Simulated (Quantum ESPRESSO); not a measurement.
Equation of state of rock-salt SnTe (space group 225): energy against volume (Quantum ESPRESSO, PBEsol)

```xyz
2
Lattice="0.0000 3.0682 3.0682 3.0682 0.0000 3.0682 3.0682 3.0682 0.0000" Properties=species:S:1:pos:R:3 pbc="T T T"
Sn     0.0000     0.0000     0.0000
Te     3.0682     3.0682     3.0682
```

Method: PBEsol, GBRV 1.5 ultrasoft (PBESOL) pseudopotentials (plane waves; Quantum ESPRESSO). Settings: ecutwfc = 52 Ry; ecutrho = 260 Ry; occupations = smearing; smearing = fd; degauss = 0.000734986 Ry; potentials = {Sn: sn_pbesol_v1.4.uspp.F.UPF, Te: te_pbesol_v1.uspp.F.UPF}; K_POINTS = automatic 9 9 9 0 0 0; conv_thr = 1e-10 Ry. The cell above is the first row's. The rows scale it uniformly. In all rows fractional positions and the k mesh are held. E is the free energy at the stated smearing, counted from the lowest row.

| V (Å^3/atom) | E (meV/atom) |
|---|---|
| 28.885 | ? |
| 29.513 | 11.03 |
| 30.141 | 3.31 |
| 30.769 | 0.00 |
| 31.397 | 0.74 |
| 32.025 | 4.84 |
| 32.653 | 12.06 |
| 33.281 | 22.07 |
| 33.908 | 34.60 |

Using the third-order Birch-Murnaghan form, a cubic in V^(-2/3), estimate the missing E at V = 28.885 from the other rows, showing the fit.

With u = V^(-2/3) - 0.0999, the rows have u = 0.0048107, 0.0033511, 0.0019414, 0.0005788, -0.0007391, -0.0020146, -0.0032499, -0.0044450. Least squares gives E = 2.079 - 2983.6·u + 989389·u² + 3539697·u³. Residuals (row less fit): 0.013, -0.015, -0.042, 0.056, 0.017, -0.016, -0.034, 0.021; standard error 0.043 (degrees of freedom: 4). Its minimum lies at u = 0.0014958, so V0 = (0.1013958)^(-3/2) = 30.97. There d²E/du² = 2011000 and d³E/du³ = 2.124e7, so B0 = (4/9) × 30.97^(-7/3) × 2011000 × 0.160218 = 47.5 GPa (the last factor turns the table's units into GPa), and B0' = 4 + (2/3) × 0.1013958 × (2.124e7)/2011000 = 4.7. The program's pressures in the fitted runs (not shown) pass through zero at V = 30.43, 1.76 % from this V0. At the withheld row, u = 0.0063230, so E = 2.079 - 2983.6 × 0.0063230 + 989389 × 0.0063230² + 3539697 × 0.0063230³ = 23.665 meV/atom. The calculation gives 23.62 meV/atom, 0.045 meV/atom below the prediction (0.1 % of the range of E in the table). The row lies outside the fitted rows, so this is an extrapolation. From the scatter of the fitted rows alone, a prediction at this place has a standard error of 0.127 meV/atom, so the miss is 0.4 times that.

Carrying the step between the two nearest rows on in a straight line would have given 18.75, off by 4.87; series whose last step already gives the withheld value aren't shown. The scan was laid around a cell of about the measured size, scaled by a guess for this functional. This is the room-temperature phase, which distorts on cooling and is held here by symmetry. The runs keep the symmetry of the cell, so they don't test it for distortions. Spin-orbit coupling is off. Cutoffs and mesh are single choices, not tested for convergence of this quantity. Series with a scatter that would blur these digits, or in which a gap closes, are not shown. Nor are scans whose minimum lies at an end fitted in this form.
